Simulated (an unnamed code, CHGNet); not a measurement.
# CsCl-type PdIn: properties by level of theory

```tsv
level (code)	equilibrium lattice constant a (Å)	formation enthalpy (eV/atom)
CHGNet-r²SCAN	?	-0.543
PBE (unnamed code)	3.306	-0.486
RPBE (unnamed code)	?	-0.467
B3LYP (VWN-RPA form) (unnamed code)	3.333	?
```

Task: Fill in the missing entries.

Result: 
- CHGNet-r²SCAN, equilibrium lattice constant a (Å): 3.271
- RPBE (unnamed code), equilibrium lattice constant a (Å): 3.340
- B3LYP (VWN-RPA form) (unnamed code), formation enthalpy (eV/atom): -0.594

Caveats: an element that serves as reference has a cell well above its measured volume (indium, under both RPBE and B3LYP). The unnamed code's density-functional and Hartree–Fock values are scalar-relativistic unless marked +SOC, with PAW data made under PBE.

The crystal itself was run without spin with PBE, RPBE, B3LYP (VWN-RPA form); a magnetic state was not tried in these runs. The fcc Pd reference under B3LYP was also run without spin, though hybrids can make Pd ferromagnetic; a lower magnetic state of Pd would make the B3LYP formation enthalpy less negative.
